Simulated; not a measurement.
Start of a relaxation of rock-salt YP (0 0 1) on zinc-blende InAs (0 0 1) (film strained to the substrate, started from cuts of the bulks and a machine-learned relaxation; slabs As24In20 and P20Y20, which can lie off the formulas), prepared with a machine-learned potential:

```yaml
crystal:
  lattice:
    - [8.74788, 0.00000, -0.00669]
    - [0.00000, 8.74788, 0.02394]
    - [0.70685, 2.26631, 28.57021]
  atoms:
    - { symbol: As, position: [0.99016, 0.21925, 0.14547] }
    - { symbol: As, position: [0.48615, 0.22061, 0.14905] }
    - { symbol: As, position: [0.98872, 0.71907, 0.14592] }
    - { symbol: As, position: [0.51042, 0.72051, 0.14185] }
    - { symbol: As, position: [0.21927, 0.97310, 0.03692] }
    - { symbol: As, position: [0.69170, 0.06624, 0.03557] }
    - { symbol: As, position: [0.28861, 0.47449, 0.03673] }
    - { symbol: As, position: [0.83460, 0.53092, 0.03709] }
    - { symbol: As, position: [0.97378, 0.15856, 0.36325] }
    - { symbol: As, position: [0.47099, 0.15687, 0.36393] }
    - { symbol: As, position: [0.97304, 0.65894, 0.36356] }
    - { symbol: As, position: [0.47198, 0.65844, 0.36393] }
    - { symbol: As, position: [0.23269, 0.93759, 0.25429] }
    - { symbol: As, position: [0.73140, 0.93846, 0.25458] }
    - { symbol: As, position: [0.23125, 0.44000, 0.25482] }
    - { symbol: As, position: [0.73084, 0.43931, 0.25514] }
    - { symbol: As, position: [0.93415, 0.06845, 0.58162] }
    - { symbol: As, position: [0.43307, 0.12939, 0.58151] }
    - { symbol: As, position: [0.99353, 0.51432, 0.58161] }
    - { symbol: As, position: [0.52703, 0.65723, 0.58271] }
    - { symbol: As, position: [0.21545, 0.85761, 0.47644] }
    - { symbol: As, position: [0.71823, 0.88425, 0.46975] }
    - { symbol: As, position: [0.21506, 0.38047, 0.47261] }
    - { symbol: As, position: [0.71508, 0.38107, 0.47273] }
    - { symbol: In, position: [0.98623, 0.95373, 0.20018] }
    - { symbol: In, position: [0.48753, 0.94685, 0.19925] }
    - { symbol: In, position: [0.98528, 0.45285, 0.20064] }
    - { symbol: In, position: [0.48571, 0.46331, 0.20029] }
    - { symbol: In, position: [0.73893, 0.27932, 0.09606] }
    - { symbol: In, position: [0.24656, 0.20979, 0.09257] }
    - { symbol: In, position: [0.76048, 0.78503, 0.08447] }
    - { symbol: In, position: [0.24944, 0.71134, 0.09585] }
    - { symbol: In, position: [0.97749, 0.89432, 0.41815] }
    - { symbol: In, position: [0.46221, 0.89188, 0.41924] }
    - { symbol: In, position: [0.96791, 0.39349, 0.41778] }
    - { symbol: In, position: [0.46792, 0.39309, 0.41812] }
    - { symbol: In, position: [0.72555, 0.17326, 0.30920] }
    - { symbol: In, position: [0.22753, 0.17367, 0.30869] }
    - { symbol: In, position: [0.72642, 0.67490, 0.30940] }
    - { symbol: In, position: [0.22688, 0.67438, 0.30940] }
    - { symbol: In, position: [0.68891, 0.11496, 0.52561] }
    - { symbol: In, position: [0.19226, 0.10969, 0.52247] }
    - { symbol: In, position: [0.76263, 0.62149, 0.52260] }
    - { symbol: In, position: [0.26346, 0.59735, 0.53383] }
    - { symbol: P, position: [0.74612, 0.27773, 0.75667] }
    - { symbol: P, position: [0.34411, 0.47530, 0.75957] }
    - { symbol: P, position: [0.54576, 0.87623, 0.75733] }
    - { symbol: P, position: [0.14628, 0.07855, 0.75789] }
    - { symbol: P, position: [0.94336, 0.67660, 0.75846] }
    - { symbol: P, position: [0.65002, 0.60111, 0.65940] }
    - { symbol: P, position: [0.24603, 0.80367, 0.66234] }
    - { symbol: P, position: [0.45703, 0.20958, 0.66055] }
    - { symbol: P, position: [0.05121, 0.40322, 0.66106] }
    - { symbol: P, position: [0.84608, 0.00535, 0.66138] }
    - { symbol: P, position: [0.73276, 0.21783, 0.95858] }
    - { symbol: P, position: [0.32810, 0.41392, 0.95673] }
    - { symbol: P, position: [0.53037, 0.81484, 0.95584] }
    - { symbol: P, position: [0.12481, 0.02509, 0.95787] }
    - { symbol: P, position: [0.93075, 0.61945, 0.95820] }
    - { symbol: P, position: [0.63746, 0.54593, 0.85980] }
    - { symbol: P, position: [0.23612, 0.74809, 0.86101] }
    - { symbol: P, position: [0.43886, 0.14788, 0.86054] }
    - { symbol: P, position: [0.03672, 0.34752, 0.86206] }
    - { symbol: P, position: [0.83919, 0.94779, 0.85865] }
    - { symbol: Y, position: [0.64505, 0.57513, 0.75779] }
    - { symbol: Y, position: [0.24413, 0.77717, 0.75935] }
    - { symbol: Y, position: [0.44828, 0.17614, 0.75897] }
    - { symbol: Y, position: [0.04270, 0.37554, 0.75985] }
    - { symbol: Y, position: [0.84516, 0.97889, 0.75828] }
    - { symbol: Y, position: [0.75977, 0.30647, 0.65105] }
    - { symbol: Y, position: [0.34297, 0.50699, 0.66029] }
    - { symbol: Y, position: [0.54345, 0.89940, 0.65664] }
    - { symbol: Y, position: [0.15864, 0.10190, 0.65708] }
    - { symbol: Y, position: [0.95168, 0.71228, 0.65809] }
    - { symbol: Y, position: [0.62187, 0.51882, 0.96030] }
    - { symbol: Y, position: [0.23338, 0.72493, 0.96161] }
    - { symbol: Y, position: [0.43553, 0.11012, 0.96166] }
    - { symbol: Y, position: [0.02881, 0.32415, 0.96752] }
    - { symbol: Y, position: [0.82740, 0.91162, 0.95774] }
    - { symbol: Y, position: [0.73878, 0.24805, 0.85982] }
    - { symbol: Y, position: [0.33593, 0.44734, 0.86000] }
    - { symbol: Y, position: [0.53758, 0.84696, 0.85888] }
    - { symbol: Y, position: [0.13898, 0.05055, 0.85956] }
    - { symbol: Y, position: [0.93787, 0.64543, 0.85963] }
```

All values below come from PBE (plane waves to 420 eV, PAW). Spin–orbit coupling is left out; the runs are not spin-polarised. Its k-point mesh 3×3×1, Fermi–Dirac width 0.05 eV.

Held fixed: cell quantities a, b, gamma; free forces relaxed under 0.04 eV/Å.

**Question.** What does it relax into, and how much energy is released?

**Answer.** The energy falls by 1.958 eV, and the end has space group P1.

```yaml
crystal:
  lattice:
    - [8.74758, 0.00047, -0.07249]
    - [0.00035, 8.74732, 0.10134]
    - [0.49177, 2.51998, 28.19652]
  atoms:
    - { symbol: As, position: [0.98325, 0.24493, 0.14651] }
    - { symbol: As, position: [0.49060, 0.23816, 0.14562] }
    - { symbol: As, position: [0.98833, 0.74113, 0.14397] }
    - { symbol: As, position: [0.49677, 0.73617, 0.13935] }
    - { symbol: As, position: [0.24202, 0.00995, 0.03732] }
    - { symbol: As, position: [0.65784, 0.06143, 0.03537] }
    - { symbol: As, position: [0.37094, 0.48901, 0.03853] }
    - { symbol: As, position: [0.89911, 0.53692, 0.04104] }
    - { symbol: As, position: [0.99284, 0.16975, 0.36340] }
    - { symbol: As, position: [0.48770, 0.16294, 0.36468] }
    - { symbol: As, position: [0.98851, 0.67376, 0.36362] }
    - { symbol: As, position: [0.48306, 0.66643, 0.36500] }
    - { symbol: As, position: [0.24791, 0.95636, 0.25308] }
    - { symbol: As, position: [0.74383, 0.95095, 0.25420] }
    - { symbol: As, position: [0.23966, 0.45906, 0.25372] }
    - { symbol: As, position: [0.73602, 0.45380, 0.25606] }
    - { symbol: As, position: [0.94726, 0.97520, 0.57985] }
    - { symbol: As, position: [0.46796, 0.10717, 0.58105] }
    - { symbol: As, position: [0.99085, 0.44729, 0.57763] }
    - { symbol: As, position: [0.51560, 0.69058, 0.58259] }
    - { symbol: As, position: [0.22858, 0.87888, 0.47952] }
    - { symbol: As, position: [0.73242, 0.88830, 0.47237] }
    - { symbol: As, position: [0.23599, 0.38707, 0.47459] }
    - { symbol: As, position: [0.74152, 0.39403, 0.47176] }
    - { symbol: In, position: [0.99707, 0.97135, 0.19977] }
    - { symbol: In, position: [0.49938, 0.96607, 0.19761] }
    - { symbol: In, position: [0.98643, 0.47727, 0.20113] }
    - { symbol: In, position: [0.49210, 0.47328, 0.19914] }
    - { symbol: In, position: [0.73995, 0.28180, 0.08828] }
    - { symbol: In, position: [0.23380, 0.25482, 0.09262] }
    - { symbol: In, position: [0.74860, 0.77129, 0.08236] }
    - { symbol: In, position: [0.23658, 0.73073, 0.08763] }
    - { symbol: In, position: [0.98779, 0.90340, 0.41940] }
    - { symbol: In, position: [0.47769, 0.89578, 0.42078] }
    - { symbol: In, position: [0.99329, 0.40516, 0.41711] }
    - { symbol: In, position: [0.48620, 0.39614, 0.41884] }
    - { symbol: In, position: [0.74017, 0.18273, 0.30972] }
    - { symbol: In, position: [0.24319, 0.18942, 0.30793] }
    - { symbol: In, position: [0.73641, 0.68686, 0.31061] }
    - { symbol: In, position: [0.23884, 0.68991, 0.30863] }
    - { symbol: In, position: [0.73217, 0.12804, 0.52576] }
    - { symbol: In, position: [0.20618, 0.12336, 0.53109] }
    - { symbol: In, position: [0.75408, 0.62162, 0.52977] }
    - { symbol: In, position: [0.24241, 0.60828, 0.53626] }
    - { symbol: P, position: [0.73074, 0.26821, 0.75711] }
    - { symbol: P, position: [0.32983, 0.46720, 0.75920] }
    - { symbol: P, position: [0.53155, 0.86812, 0.75926] }
    - { symbol: P, position: [0.13072, 0.07002, 0.75855] }
    - { symbol: P, position: [0.92894, 0.66858, 0.75727] }
    - { symbol: P, position: [0.63639, 0.59835, 0.65697] }
    - { symbol: P, position: [0.23076, 0.80129, 0.65877] }
    - { symbol: P, position: [0.43588, 0.21158, 0.65481] }
    - { symbol: P, position: [0.03573, 0.40089, 0.66025] }
    - { symbol: P, position: [0.83299, 0.00515, 0.65575] }
    - { symbol: P, position: [0.72812, 0.20618, 0.96088] }
    - { symbol: P, position: [0.32172, 0.40161, 0.96231] }
    - { symbol: P, position: [0.52418, 0.80071, 0.95992] }
    - { symbol: P, position: [0.11560, 0.00415, 0.96357] }
    - { symbol: P, position: [0.92464, 0.60517, 0.95827] }
    - { symbol: P, position: [0.62710, 0.53327, 0.86086] }
    - { symbol: P, position: [0.22553, 0.73586, 0.86035] }
    - { symbol: P, position: [0.42728, 0.13722, 0.85846] }
    - { symbol: P, position: [0.02738, 0.33510, 0.86150] }
    - { symbol: P, position: [0.82879, 0.93584, 0.85942] }
    - { symbol: Y, position: [0.62812, 0.56842, 0.76019] }
    - { symbol: Y, position: [0.22986, 0.76819, 0.75943] }
    - { symbol: Y, position: [0.43147, 0.16560, 0.75899] }
    - { symbol: Y, position: [0.02866, 0.36922, 0.76069] }
    - { symbol: Y, position: [0.83276, 0.96691, 0.75913] }
    - { symbol: Y, position: [0.73564, 0.30227, 0.65869] }
    - { symbol: Y, position: [0.33009, 0.50745, 0.66129] }
    - { symbol: Y, position: [0.52782, 0.89441, 0.66046] }
    - { symbol: Y, position: [0.13900, 0.09737, 0.65972] }
    - { symbol: Y, position: [0.93769, 0.70327, 0.65628] }
    - { symbol: Y, position: [0.62250, 0.50692, 0.96178] }
    - { symbol: Y, position: [0.22779, 0.70902, 0.95863] }
    - { symbol: Y, position: [0.43085, 0.09856, 0.95765] }
    - { symbol: Y, position: [0.02392, 0.30546, 0.96006] }
    - { symbol: Y, position: [0.81738, 0.89989, 0.95752] }
    - { symbol: Y, position: [0.72639, 0.23382, 0.85871] }
    - { symbol: Y, position: [0.32848, 0.43802, 0.85934] }
    - { symbol: Y, position: [0.52724, 0.83514, 0.85906] }
    - { symbol: Y, position: [0.12997, 0.03709, 0.85924] }
    - { symbol: Y, position: [0.92521, 0.63528, 0.85728] }
```
